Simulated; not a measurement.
For antifluorite Li2O, PBEsol (PAW) gives:

```
Item                         Result
-------------------------  --------
elastic constant C11        209 GPa
elastic constant C44       58.7 GPa
polycrystal shear modulus  71.2 GPa
```

### Question
What does LC-ωPBE (plane waves, PAW) give for the same quantities?

### Answer

- elastic constant C11: 219 GPa (rises by 4.8 %)
- elastic constant C44: 64.0 GPa (goes up by 9.0 %)
- Voigt–Reuss–Hill shear modulus: 75.9 GPa (goes up by 6.6 %)

Changes are worked out from the printed values.

Unless a cell is named, each level is at its own relaxed cell (PBEsol 8.00, LC-ωPBE 7.99 Å³/atom).

The program's density-functional and Hartree–Fock values are scalar-relativistic unless marked +SOC, with PAW data made under PBE.
